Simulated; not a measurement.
# Response to strain in MgB2

Take MgB2 (space group P6/mmm, No. 191; relaxed with 0.1 eV smearing) as the base.

```xyz
3
Lattice="3.0753 0.0000 0.0000 -1.5377 2.6633 0.0000 0.0000 0.0000 3.5248" Properties=species:S:1:pos:R:3 pbc="T T T"
Mg     0.0000     0.0000     0.0000
B      1.5377     0.8878     1.7624
B      0.0000     1.7755     1.7624
```

Cartesian axes are those of the cell as printed.

Strains are applied to the cell and any free atomic positions relax.

Method: PBE, PAW, cutoff 420 eV, no SOC.

Notes on the quantities. pressure: mean of the normal stresses, compression positive; energy relative to the base: free energy F.

```json
[
 {"variant": "base", "pressure": "0.0 GPa", "volume per atom": "9.62 Å³", "energy relative to the base": "0 meV/atom"},
 {"variant": "uniaxial strain ε_zz = −2.50 %", "pressure": "3.0 GPa", "volume per atom": "9.38 Å³", "energy relative to the base": "+5.1 meV/atom"},
 {"variant": "uniaxial strain ε_zz = −2.00 %", "pressure": "2.4 GPa", "volume per atom": "9.43 Å³", "energy relative to the base": "+3.2 meV/atom"},
 {"variant": "uniaxial strain ε_zz = −1.50 %", "pressure": "1.7 GPa", "volume per atom": "9.48 Å³", "energy relative to the base": "+1.8 meV/atom"},
 {"variant": "uniaxial strain ε_zz = −1.00 %", "pressure": "1.1 GPa", "volume per atom": "9.53 Å³", "energy relative to the base": "+0.8 meV/atom"},
 {"variant": "uniaxial strain ε_zz = −0.50 %", "pressure": "0.6 GPa", "volume per atom": "9.58 Å³", "energy relative to the base": "+0.2 meV/atom"},
 {"variant": "uniaxial strain ε_zz = +0.50 %", "pressure": "-0.5 GPa", "volume per atom": "9.67 Å³", "energy relative to the base": "+0.2 meV/atom"},
 {"variant": "uniaxial strain ε_zz = +1.50 %", "pressure": "-1.6 GPa", "volume per atom": "9.77 Å³", "energy relative to the base": "+1.8 meV/atom"},
 {"variant": "uniaxial strain ε_zz = +2.00 %", "pressure": "___", "volume per atom": "9.82 Å³", "energy relative to the base": "___"},
 {"variant": "uniaxial strain ε_zz = +3.00 %", "pressure": "-3.0 GPa", "volume per atom": "9.91 Å³", "energy relative to the base": "+7.0 meV/atom"}
]
```

Task: Complete the table.

Result: 
- uniaxial strain ε_zz = +2.00 %, pressure: -2.1 GPa
- uniaxial strain ε_zz = +2.00 %, energy relative to the base: +3.1 meV/atom

Stability against distortions was not tested. All final runs are without spin polarisation.
